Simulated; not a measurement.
The parent structure is LiF in the rock salt structure (space group Fm-3m, No. 225; a = 4.068 Å).

Calculations: unnamed code, PBE, PAW, cutoff 420 eV, no SOC.

Base values:

- Lowest conduction-band minimum: at Γ, 8.83 eV above the VBM
- Lattice parameter a: 4.068 Å

Modification: a hydrostatic pressure of 7.5 GPa.

Question: Predict where the lowest conduction-band minimum lies now, and its energy above the VBM.

Answer: The lowest conduction-band minimum stays at Γ and rises from 8.83 eV to 9.66 eV above the VBM.

Question: What does the calculation give for the lattice parameter a after the change?

Answer: The lattice parameter a decreases by 0.123 Å (4.068 Å → 3.945 Å).

The levels and masses belong to the bands next to the band gap. Load acts through the strain it causes; cell and atoms are relaxed under it. Whether these cells are dynamically stable was not tested. Competing high-pressure phases were not computed.
